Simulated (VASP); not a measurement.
## AlN: shear stress against shear

AlN (zinc blende, F-43m, 10.266 Å³/atom and stress up to 0.11 GPa in the relaxed cell, cube axes along x, y and z) under an engineering shear γ in the xy plane. LDA in VASP (plane waves, PAW), 600 eV, 12×12×12 Γ-centred mesh, Gaussian smearing 0.05 eV; ions are relaxed, or left where forces stay under 0.02 eV/Å, within the symmetry of each cell. Stress is positive for a compressed cell.

Here s stands for strain and y for shear stress.

```
strain (%)  shear stress (GPa)
----------  ------------------
0.00                      0.00
0.50                     -0.94
1.00                     -1.88
1.50                     -2.82
3.00                         ?
```

Fit y against s with a straight line, and predict the withheld value at s = 3.00.

Means: s 0.75000, y -1.410. About the means, the sum of products is -2.3500 and the sum of squares of s is 1.2500; the slope is their ratio. Least squares gives y = 0.000 - 1.8800·s. Residuals (row less fit): 0.000, 0.000, 0.000, 0.000; standard error 0.000 (degrees of freedom: 2). The slope gives the elastic constant C44 = 188.0 ± 0.1 GPa (± standard error of the fit, which holds the terms cut off). At the withheld row, y = 0.000 - 1.8800 × 3.0 = -5.640 GPa. The calculation gives -5.65 GPa, 0.010 GPa below the prediction (0.2 % of the range of y in the table). The row lies outside the fitted rows, so this is an extrapolation. The scatter of the fitted rows lies at the last printed digit.

AlN is here a metastable form; wurtzite is the usual one. Rows are the converged runs of the series near zero and its far end, less any whose ions stayed unrelaxed beside relaxed ones; series whose fitted rows scatter by over a few per cent of the range, as at a crossing or softening among them, aren't shown in this form. Most that stay on the fit to the last digits aren't either.
